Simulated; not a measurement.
A geometry from early in the relaxation of a 2x2 cell of the 1x1 (111) surface of fcc Rh, relaxed from a rattled start.

```xyz
16
Lattice="5.4164 0.0000 0.0000 -2.7082 4.6908 0.0000 0.0000 0.0000 26.0000" Properties=species:S:1:pos:R:3 pbc="T T T"
Rh     0.0000     1.5636     9.7330
Rh    -1.3541     3.9090     9.7330
Rh     2.7082     1.5636     9.7330
Rh     1.3541     3.9090     9.7330
Rh     1.3541     0.7818    11.9106
Rh     0.0000     3.1272    11.9106
Rh     4.0623     0.7818    11.9106
Rh     2.7082     3.1272    11.9106
Rh    -0.0281    -0.0043    14.0974
Rh    -1.3494     2.3557    14.0984
Rh     2.7144     0.0075    14.0944
Rh     1.3537     2.3538    14.1039
Rh     0.0040     1.5724    16.2821
Rh    -1.3453     3.9200    16.2827
Rh     2.7096     1.5737    16.2879
Rh     1.3590     3.9354    16.2754
```

Model: 16-atom slab, 6.5 Å thick at the start (thin: gaps and levels are the slab's own), 6x6x1 mesh, Fermi-Dirac 0.1 eV, dipole correction, one frame; no spin, no spin-orbit, no U.

Task: Which of the free atoms feel forces over three tenths of the largest in PBE, and what are they? Held atoms (counted from 1): 1, 2, 3, 4, 5, 6, 7, 8.

Result: 

```
atom  Fx (eV/Å)     Fy     Fz
----  ---------  -----  -----
Rh9        0.40   0.14  -0.03
Rh11      -0.20   0.02   0.02
Rh12      -0.02  -0.13  -0.06
Rh16      -0.03  -0.13   0.05
```
